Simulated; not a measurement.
We look at the formation energy of BC3 (P6/mmm) from the elements. Reaction: B (R-3m) + 3 C (graphite) → BC3 (P6/mmm). The sign is products less reactants. The value is per atom of the solid.

BC3 (P6/mmm), 8 atoms in the cell; this is a structure built by hand that this text hasn't matched to a measured one, k-point mesh 10×12×12 on the run's own vectors.
```yaml
crystal:
  lattice:
    - [0.00000, 0.00000, 3.68166]
    - [5.15832, 0.00000, 0.00000]
    - [-2.57916, 4.46724, 0.00000]
  atoms:
    - { symbol: C, position: [0.00000, 0.31755, 0.15877] }
    - { symbol: B, position: [0.00000, 0.66667, 0.33333] }
    - { symbol: B, position: [0.00000, 0.33333, 0.66667] }
    - { symbol: C, position: [0.00000, 0.68245, 0.84123] }
    - { symbol: C, position: [0.00000, 0.84123, 0.15877] }
    - { symbol: C, position: [0.00000, 0.15877, 0.31755] }
    - { symbol: C, position: [0.00000, 0.84123, 0.68245] }
    - { symbol: C, position: [0.00000, 0.15877, 0.84123] }
```

B (R-3m), 12 atoms in the cell, k-point mesh 8×8×8 on the run's own vectors. Conventional cell: a = b = 4.8609 Å, c = 12.4623 Å, α = β = 90.00°, γ = 120.00°.

C (graphite, P6₃/mmc), 4 atoms in the cell, k-point mesh 18×18×6 on the run's own vectors. Conventional cell: a = b = 2.465 Å, c = 6.742 Å, α = β = 90.00°, γ = 120.00°.

Plane-wave PAW calculations with the program, its default PAW set, cutoff 500 eV. The structures are at rest with PBE+D3(BJ); other levels are single points on them. Neutral cells; Fermi-Dirac smearing of at most 0.05 eV in the solids, energies taken to zero width. The lattices are those relaxed with PBE+D3(BJ), so at other levels the solids can be strained. A dispersion term (D3(BJ), or D4 for r2SCAN) was computed beside these levels and is taken off wherever the name lacks it. Static lattices, no vibrational contributions. No structure search was made; lower ones may exist.

Question: What value does r2SCAN give?

Answer: 0.19 eV/atom, for B (R-3m) + 3 C (graphite) → BC3 (P6/mmm).
